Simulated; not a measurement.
**AlN: response to strain**

The reference is AlN in the zinc blende structure (space group F-43m, No. 216; a = 4.403 Å). Axes: x, y, z lie along the cube axes.

Strains are applied to the cell and any free atomic positions relax; under biaxial strain the out-of-plane vector relaxes too.

Computed with PBE/PAW, no SOC.

Candidates:
(a) biaxial strain −0.83 %, plane normal [111], relaxed out of plane
(b) biaxial strain −1.25 %, plane normal [111], relaxed out of plane
(c) biaxial strain +1.67 %, plane normal [111], relaxed out of plane

Order them by out-of-plane strain, lowest first.

(c) biaxial strain +1.67 %, plane normal [111], relaxed out of plane (-0.57 %), (a) biaxial strain −0.83 %, plane normal [111], relaxed out of plane (+0.29 %), (b) biaxial strain −1.25 %, plane normal [111], relaxed out of plane (+0.44 %)

Stability against distortions was not tested. This is not the structure that AlN has at room temperature and ambient pressure.
